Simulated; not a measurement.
## Pressure series in MgB2

Consider MgB$_{2}$ (space group P6/mmm, No. 191; a = 3.063 Å, c = 3.500 Å).

Cell and atoms are relaxed at each pressure.

The values are results of PBEsol, scalar-relativistic without spin-orbit coupling, earlier PAW set, not measurements.

| case | c/a ratio | shortest interatomic distance |
|---|---|---|
| base | 1.143 | 1.768 Å |
| pressure −2 GPa | 1.146 | 1.775 Å |
| pressure −1 GPa | 1.144 | [?] |
| pressure 0.3 GPa | 1.142 | 1.768 Å |
| pressure 0.7 GPa | 1.141 | 1.766 Å |
| pressure 1.5 GPa | 1.140 | 1.764 Å |
| pressure 3 GPa | 1.137 | 1.760 Å |
| pressure 5 GPa | 1.134 | 1.754 Å |
| pressure 7.5 GPa | 1.130 | 1.747 Å |
| pressure 10 GPa | 1.127 | 1.741 Å |

Q: Complete the table.

A: 
- pressure −1 GPa, shortest interatomic distance: 1.772 Å

Load acts through the strain it causes; cell and atoms are relaxed under it. No phonon test of stability was made. Competing high-pressure phases were not computed. All final runs are without spin polarisation.
